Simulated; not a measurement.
## CH3 on monolayer 1H MoS2, one in a 3x3 cell, started at the site 'bridge S-S (span 3.2 Å)'

These are r2SCAN, at the PBE geometry and the start's symmetry (plane waves to 500 eV, PAW) values and carry that method's errors.

Model: 31-atom slab, 2x2x1 mesh, Fermi-Dirac 0.01 eV, dipole correction, single point; on the structure that PBE left under its start's symmetry; spin-polarised, no spin-orbit, no U, no dispersion correction. The starting moment vanished. The cell has an odd number of electrons, and with no moment the odd one partly fills a band: the number of filled bands differs between k-points. The zero moment and the adsorption energy therefore depend on this coarse mesh and aren't converged with it. The program's check for a lower electronic state was not made. At the end it is bonded to S. In PBE it is, or lies within 0.03 eV of, the lowest of the starts that converged; the order may differ at this level.

adsorption energy against CH4(g) − ½ H2(g) at the same level: 2.10 eV
change of the step from the bottom to the top vacuum level, against the clean slab: -0.93 eV
height of the binding atom over the mean of the host atoms within 0.3 Å of the top one: 1.699 Å
magnetic moment of the cell: 0.00 μB
nearest host atoms of the binding atom: S at 1.80 Å, S at 3.62 Å, S at 3.62 Å
note: in the relaxation the adsorbate left its starting site by 1.6 Å
cost: very roughly 17 core-minutes

A negative adsorption energy means that the adsorbate is more stable on the surface than in its reference.
